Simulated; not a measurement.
ZrO2: O interstitial (started 1.74 Å from the nearest host atom)

Base system: a 24-atom supercell of ZrO₂ in the fluorite structure (space group Fm-3m, No. 225; a = 5.0641 Å) at its relaxed geometry.

One thing is altered: a neutral O interstitial (started 1.74 Å from the nearest host atom), atoms relaxed at fixed cell, starting from a slightly rattled geometry.

Level of theory: PBEsol (PAW; 420 eV plane waves; spin-orbit coupling left out). Γ-centred 4×4×4 mesh, Fermi–Dirac width 0.01 eV.

| quantity | base | changed | shift |
|---|---|---|---|
| pressure | 0.0 GPa | 9.8 GPa | +9.8 GPa |
| gap of the supercell | 3.33 eV | 0.69 eV | -2.64 eV |
| total moment of the cell | – | 2.0 μB | – |
| largest displacement of a host atom from its site in the perfect cell | – | 0.36 Å | – |
| final site of the added atom | – | 6 Zr at 2.21–2.89 Å | – |

Cost of the whole job for the changed cell (relaxation, final SCF and bands): about 40 core-minutes (a rough figure).

The magnetic state is the one reached from the starting moments; the real material's order can differ, and small cells can't hold many antiferromagnetic ones. The cell is small, so the values are those of an ordered compound at a high defect concentration; dilute-limit values will differ. Where the two band edges lie in opposite spin channels, the gap is a spin-flip gap. The defect cell is spin-polarised and ends with 2.0 μB, a triplet. A spin-paired state, in which the added atom bonds to a lattice oxygen as a peroxide, wasn't compared here and is expected to lie lower; its gap, pressure and displacements would differ. Cubic ZrO2 is also unstable against shifts of its oxygen atoms at low temperature, so part of the displacements can be the host's own distortion, set free by the defect. This is not the structure that ZrO2 has at room temperature and ambient pressure.
